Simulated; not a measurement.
Given:

```xyz
5
Lattice="3.9495 0.0000 0.0000 0.0000 3.9495 0.0000 0.0000 0.0000 3.8911" Properties=species:S:1:pos:R:3 pbc="T T T"
Sr     0.0000     0.0000     0.0000
Ti     1.9747     1.9747     1.9456
O      1.9747     0.0000     1.9456
O      0.0000     1.9747     1.9456
O      1.9747     1.9747     0.0000
```

Calculation: PBEsol, rigid bands (plane waves, PAW, scalar-relativistic). Condition of this run: biaxial strain xx = yy = +1.5 %, z clamped. How the cell was made: cell and atoms relaxed with PBEsol, then loaded as said.

Predict the hole conductivity mass (n e² τ/σ) at 300 K, by direction if it differs.

2.1 (x), 2.1 (y), 1.44 (z) mₑ.

What conductivity effective mass do dilute electrons have at 300 K?

0.56 (x), 0.56 (y), 0.90 (z) mₑ.

And the band gap?

1.77 eV at this level; semilocal functionals usually fall short of the measured gap.

Rigid bands, one relaxation time for all states, no polarons. Spin-orbit coupling is left out; where it splits the top of the valence band it changes the hole mass and lowers the gap by about a third of the splitting.
